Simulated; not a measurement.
What uniaxial strain ε_zz = −1.50 % does to Mg2Sn

Base system: Mg$_{2}$Sn (space group Fm-3m, No. 225; a = 6.7471 Å; relaxed with 0.1 eV smearing). Axes: x, y, z lie along the cube axes.

It is then changed as follows: the cell is compressed by 1.50 % along z with no lateral relaxation; the atoms relax in the strained cell.

Calculations: PBEsol, no SOC. Settings: 15×15×15 k-points, 0.1 eV Fermi–Dirac smearing.

The volume per atom drops by 0.384 Å³, from 25.60 Å³ to 25.21 Å³ and the space group becomes I4/mmm (No. 139) (base: Fm-3m (No. 225)). The shortest interatomic distance decreases by 0.015 Å (2.922 Å → 2.907 Å) and the energy goes up by 1.4 meV/atom. The pressure (mean of the normal stresses, compression positive) goes from zero to 0.7 GPa and the band gap stays zero. The stress (xx, yy, zz, yz, xz, xy; compression positive) comes out as (0.4, 0.4, 1.2, 0.0, 0.0, 0.0) GPa.

Whether these cells are dynamically stable was not tested.
